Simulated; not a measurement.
Start from MgTe in the wurtzite structure (space group P6_3mc, No. 186; a = 4.561 Å, c = 7.413 Å). Axes: x lies along a and z along c of the hexagonal cell.

The values are results of DFT with PBEsol, PAW potentials and a 420 eV plane-wave cutoff, spin-orbit coupling left out, not measurements.

Free-standing slabs (4 atom(s) a layer) normal to the y axis with 15 Å of vacuum; in-plane cell held at bulk.

One change was made to it. Results:

| quantity | base | after |
|---|---|---|
| band gap | 2.39 eV | 2.45 eV |
| gap character | – | direct at Γ |

Problem. What was done to the base?
A) 1 layer
B) 2 layers
C) 3 layers

Solution. C, 3 layers. For comparison, the band gap in the other runs: 2 layers gives 2.49 eV; 1 layer gives 2.87 eV.

Spin-orbit coupling, missing from the scalar runs, can matter with Te. No phonon test of stability was made. Labels are those of the standard path for the cell's own space group.
